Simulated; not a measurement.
Take HfSi (space group Pnma, No. 62; a = 6.900 Å, b = 3.792 Å, c = 5.249 Å) as the base. Axes: x, y, z lie along a, b, c of the conventional cell.

Calculations: PBE, without spin-orbit coupling, earlier PAW set.

Base values:

| Property | Value |
|---|---|
| Pressure | 0.0 GPa |
| Shortest interatomic distance | 2.474 Å |
| Band gap | zero |

The change: biaxial strain +2.27 %, plane normal [001], relaxed out of plane (Cartesian); in-plane vectors clamped, the third vector and the atoms free.

Q: Estimate the effect on the pressure.

A: The pressure (mean of the normal stresses, compression positive) goes from zero to -4.2 GPa.

Q: What happens to the shortest interatomic distance?

A: The shortest interatomic distance goes up by 0.036 Å to 2.510 Å.

Q: What does the calculation give for the band gap after the change?

A: The band gap is still zero.

Stability against distortions was not tested. All final runs are without spin polarisation.
